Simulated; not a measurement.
**Cs2AgBiBr6, pressure series**

Consider Cs$_{2}$AgBiBr$_{6}$ (space group Fm-3m, No. 225; a = 11.3439 Å).

Cell and atoms are relaxed at each pressure, and the crystal stays cubic (Fm-3m) throughout.

Computed with r2SCAN/PAW, no spin-orbit coupling, earlier PAW set.

Computed cases, in order: pressure −2 GPa; pressure −1 GPa; 0 GPa (base); pressure 1.8 GPa; pressure 4.2 GPa; pressure 9 GPa; pressure 18 GPa; pressure 30 GPa; pressure 45 GPa; pressure 60 GPa.

Task: Between which two neighbouring cases does the band gap open or close?

Result: Between pressure 45 GPa (0.26 eV) and pressure 60 GPa (zero). The whole series: pressure −2 GPa: 1.89 eV; pressure −1 GPa: 1.76 eV; 0 GPa (base): 1.67 eV; pressure 1.8 GPa: 1.56 eV; pressure 4.2 GPa: 1.44 eV; pressure 9 GPa: 1.25 eV; pressure 18 GPa: 0.95 eV; pressure 30 GPa: 0.62 eV; pressure 45 GPa: 0.26 eV; pressure 60 GPa: zero.

A case with no gap was solved on a k-mesh chosen for an insulator, which is coarse for it. Spin-orbit coupling, missing from the scalar runs, can matter with Bi. Load acts through the strain it causes; cell and atoms are relaxed under it. No phonon test of stability was made. Competing high-pressure phases were not computed. All final runs are without spin polarisation. The zero or small gap of Cs2AgBiBr6 under pressure 45 GPa and Cs2AgBiBr6 under pressure 60 GPa can change with the level of theory.
